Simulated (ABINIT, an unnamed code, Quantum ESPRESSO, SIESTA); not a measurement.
# NbC (Fm-3m, 2 atoms in the cell) computed with different codes at matched settings

Self-consistent single point.

```
CELL_PARAMETERS angstrom
      0.00000     2.23500     2.23500
      2.23500     0.00000     2.23500
      2.23500     2.23500     0.00000
ATOMIC_POSITIONS crystal
  Nb 0.00000 0.00000 0.00000
  C  0.50000 0.50000 0.50000
```

Shared settings, as the unnamed code writes them: kpoints.mp_grid.grid = 3 3 3; scf.occupations.method = fermi_dirac; scf.occupations.width = 0.05 eV. Potentials and cutoffs stand in the table.

```tsv
code	model	pressure (GPa)	cutoff
unnamed code	PBE, default PAW files	6.96	default
ABINIT	PBE, PAW (JTH v2.0 PBE PAW)	6.52	42 Ry
SIESTA	GGA PBE, numerical atomic orbitals DZP, PseudoDojo PBE standard norm-conserving potentials (rewritten from UPF to PSML)	15.81	grid 300 Ry
Quantum ESPRESSO	PBE, SSSP 1.1.2 efficiency (PBE) pseudopotentials	7.33	50 Ry
```

On the unnamed code's run: spin polarisation is off.

The spread over the programs that give each value: pressure within 9.29 GPa.

SIESTA uses small atom-centred bases, whose incompleteness enters pressures, forces and empty levels differently from a plane-wave cutoff. The unnamed code's pressure is given at a fixed set of plane waves, as the other plane-wave codes print theirs; with its correction for the finite basis it is 7.20 GPa (the shift of 0.24 GPa shows how far the cutoff is from converged). In the pressure, SIESTA (by 8.86) lies more than 1 GPa from the median of the plane-wave programs.

On the base mesh (17 17 17) the same programs gave: the unnamed code pressure 2.86 GPa; Quantum ESPRESSO pressure 3.18 GPa; ABINIT pressure 2.41 GPa; SIESTA pressure 5.99 GPa.

The values differ from the base mesh's, so the mesh still matters here: the table compares the programs at equal settings.

The starting cell has typed, rounded lattice constants, without a prior relaxation at this level.

Left out of this page: GPAW and Elk (not drawn, or without a comparable value); FLEUR (failed or unconverged).

Keys are those of the unnamed code.
